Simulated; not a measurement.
Consider a 16-atom cell of (Nb,W) started in the body-centred cubic structure, site fractions Nb 0.875, W 0.125, short-range order 0.00 among the nearest mixed sites of the first mixed sublattice (0 is random, a negative value favours unlike neighbours), space group C2/m at the end, an ordered arrangement that its symmetry holds. Its start:

```xyz
16
Lattice="1.6527 -4.9571 -4.9569 4.9565 1.6523 4.9565 -4.9569 -4.9571 1.6527" Properties=species:S:1:pos:R:3 pbc="T T T"
Nb    -1.6531    -8.2861    -1.6531
Nb     0.0395    -6.6292    -3.3249
Nb    -3.3249    -6.6292     0.0395
Nb    -1.6487    -4.9351    -1.6487
Nb     0.0010    -6.5851     0.0010
Nb     1.6524    -4.9571    -1.6524
Nb    -1.6524    -4.9571     1.6524
W      0.0047    -3.2987     0.0047
Nb     1.6387    -4.9214     1.6387
Nb     3.2654    -3.2850     0.0202
Nb     0.0135    -0.0357     0.0135
Nb     0.0202    -3.2850     3.2654
W      1.6475    -1.6584     1.6475
Nb     4.9341    -1.6524     1.6745
Nb     1.6745    -1.6524     4.9341
Nb     3.3009    -0.0220     3.3009
```

The mixing enthalpy is taken against the end members in the body-centred cubic type, relaxed in the same cell and mesh. On this mesh even pure Nb shears slightly off cubic (to C2/m), an artefact of the k-point sampling, so part of the spread in the alloy's bond lengths comes from the mesh too.

The numbers are results of PBE (plane waves to 420 eV, PAW), not measurements. Spin–orbit coupling is left out; the runs are not spin-polarised; with elements this heavy it can move edges by tenths of an eV. Its k-point mesh 5×6×5, Fermi–Dirac width 0.05 eV.

```tsv
end member	weight	volume per atom (Å³)
Nb	0.875	18.13
W	0.125	16.13
```

Q: Predict the alloy's volume, bond lengths and mixing enthalpy.

A: 
* **volume per atom**: 17.82 Å³
* **Nb–Nb bonds (within 1.22 times the sum of covalent radii)**: 3.041 Å on average, from 2.822 to 3.327 (85)
* **Nb–W bonds (within 1.22 times the sum of covalent radii)**: 3.042 Å on average, from 2.804 to 3.311 (26)
* **W–W bonds (within 1.22 times the sum of covalent radii)**: 2.777 Å on average, from 2.777 to 2.777 (1)
* **mixing enthalpy per site of the mixed sublattice**: -9 meV
* **departure of the mean lattice parameter from Vegard's line**: under 0.15 %, inside the noise of the relaxations
